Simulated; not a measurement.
System: CsH (Pm-3m, No. 221, 2 atoms in the cell; start mp-632319; a measured phase of this formula has another space group). Method: dielectric-dependent PBEsol hybrid (PAW).

Numerical settings: plane-wave cutoff 460 eV, 8×8×8 k mesh, Fermi–Dirac smearing 0.01 eV, exact-exchange fraction 0.254 as found, scalar-relativistic PAW data made under PBE.

Cell (relaxed with PBEsol):

CsH is taken in the cubic space group Pm-3m (No. 221), the CsCl type structure, Pearson symbol cP2. Conventional cell: a = 3.724 Å, b = 3.724 Å, c = 3.724 Å, α = 90.00°, β = 90.00°, γ = 90.00°. Cs on 1a is coordinated by 8 H at 3.225 Å (cubic). H on 1b sees 8 Cs at 3.225 Å (cubic). (Neighbours: up to the widest gap in distance over summed covalent radii, below 1.35, at either atom; cation-cation and far metal-metal contacts left out.)

Q: Give the computed band gap and direct gap at Γ.

A: 
band gap: 4.19 eV (on the SCF k mesh)
direct gap at Γ: 7.35 eV

Spin–orbit coupling is not included.

The computed numbers hold no vibrational or temperature effects.

It cost around 2.2 core-minutes (rough) of CPU time.

A start named mp-… is a Materials Project structure, which need not be a measured phase.

The program is a quantum-chemistry and plane-wave code.
